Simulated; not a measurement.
Data:

```yaml
crystal:
  lattice:
    - [3.64203, 0.00000, 0.00000]
    - [0.00000, 3.64203, 0.00000]
    - [0.00000, 0.00000, 25.30123]
  atoms:
    - { symbol: Li, position: [0.25000, 0.75000, 0.30196] }
    - { symbol: Cl, position: [0.75000, 0.25000, 0.29452] }
    - { symbol: Li, position: [0.75000, 0.25000, 0.39589] }
    - { symbol: Cl, position: [0.25000, 0.75000, 0.39850] }
    - { symbol: Li, position: [0.25000, 0.75000, 0.50000] }
    - { symbol: Cl, position: [0.75000, 0.25000, 0.50000] }
    - { symbol: Li, position: [0.75000, 0.25000, 0.60411] }
    - { symbol: Cl, position: [0.25000, 0.75000, 0.60150] }
    - { symbol: Li, position: [0.25000, 0.75000, 0.69804] }
    - { symbol: Cl, position: [0.75000, 0.25000, 0.70548] }
```

No spin polarisation.

Calculations: unnamed code, PBE, PAW, cutoff 420 eV, spin-orbit coupling left out, earlier PAW set. Γ-centred 9×9×1 mesh, Fermi–Dirac width 0.05 eV. The cell is a slab with vacuum along z.

Q: Predict the layer's space group and smallest direct gap.

A: 
* **Layer's space group (with vacuum)**: P4/mmm (No. 123)
* **Smallest direct gap**: 5.91 eV

No phonon test of stability was made. The cell was made from LiCl in the rock salt structure (space group Fm-3m, No. 225) by this change: a free-standing slab of 5 layers (10 atoms, 2 a layer) is cut normal to the z axis, with 15 Å of vacuum and the in-plane cell held at bulk.
